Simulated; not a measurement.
A structure of MgI2 on MgI2 (MgI2 octahedral (1T); facing atoms over hollows or bridges) off equilibrium:

```
CELL_PARAMETERS angstrom
      4.13330     0.00000     0.00000
     -2.06665     3.57955     0.00000
      0.00000     0.00000    28.10000
ATOMIC_POSITIONS crystal
  I  0.66667 0.33333 0.32028
  Mg 0.00000 0.00000 0.38078
  I  0.33333 0.66667 0.44128
  I  0.00000 0.00000 0.55872
  Mg 0.33333 0.66667 0.61922
  I  0.66667 0.33333 0.67972
```

Method: PBE+D3(BJ) (plane waves to 420 eV, PAW). No spin–orbit coupling. Its k-point mesh 9×9×1, Fermi–Dirac width 0.01 eV. A dipole correction is on.

Problem. What forces act on the atoms (eV/Å, in the order given)?

Solution. 
```tsv
atom	Fx	Fy	Fz
I1	0.000	0.000	0.106
Mg2	0.000	0.000	0.003
I3	0.000	0.000	-0.204
I4	0.000	0.000	0.203
Mg5	0.000	0.000	-0.003
I6	0.000	0.000	-0.106
```
